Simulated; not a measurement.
The reference is WSi₂ (space group I4/mmm, No. 139; a = 3.212 Å, c = 7.804 Å).

Method: r2SCAN/PAW, no spin-orbit coupling.

One change was made to it. Results:

```
quantity                             base       after
-----------------------------  ----------  ----------
density                        9.90 g/cm³  3.63 g/cm³
c/a ratio                           2.430       3.232
shortest interatomic distance     2.577 Å     2.226 Å
```

### Question
Name the change that was made.
A) W → C
B) W → Mo
C) Si → P

### Answer
A, W → C. For comparison, the density in the other runs: W → Mo gives 6.30 g/cm³; Si → P gives 9.97 g/cm³.

Whether these cells are dynamically stable was not tested. As relaxed here, Si2C and WP2 are hypothetical phases, not in the database extracts checked. All final runs are without spin polarisation. Si2C changed shape or symmetry markedly on relaxing and may have left the parent's structure type. WP2 has a high density of states at the Fermi level and may be magnetic at this level.
